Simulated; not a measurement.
## Element substitutions in ZnCu2SnS4

Base system: ZnCu$_{2}$SnS$_{4}$ (space group I-4, No. 82; a = 5.4685 Å, c = 10.9351 Å).

Each row replaces one element on all its sites; cell and atoms are relaxed.

All numbers come from PBE (PAW; 420 eV plane waves; scalar-relativistic without spin-orbit coupling), earlier PAW set.

```json
[
 {"change": "base", "c/a ratio": "2.000", "lattice parameter a": "5.468 Å"},
 {"change": "Zn → Re", "c/a ratio": "2.043", "lattice parameter a": "5.495 Å"},
 {"change": "Sn → Pd", "c/a ratio": "2.014", "lattice parameter a": "5.317 Å"},
 {"change": "S → Cl", "c/a ratio": "?", "lattice parameter a": "?"}
]
```

Q: Some entries are withheld; estimate them.

A: 
- S → Cl, c/a ratio: 1.611
- S → Cl, lattice parameter a: 6.481 Å

Whether these cells are dynamically stable was not tested. As relaxed here, Cu2ReSnS4, ZnCu2PdS4 and ZnCu2SnCl4 are hypothetical phases, not in the database extracts checked. No Hubbard U is applied. All final runs are without spin polarisation. An odd electron count without spin: Cu2ReSnS4. ZnCu2SnCl4 changed shape or symmetry markedly on relaxing and may have left the parent's structure type. Cu2ReSnS4 and ZnCu2PdS4 have a high density of states at the Fermi level and may be magnetic at this level.
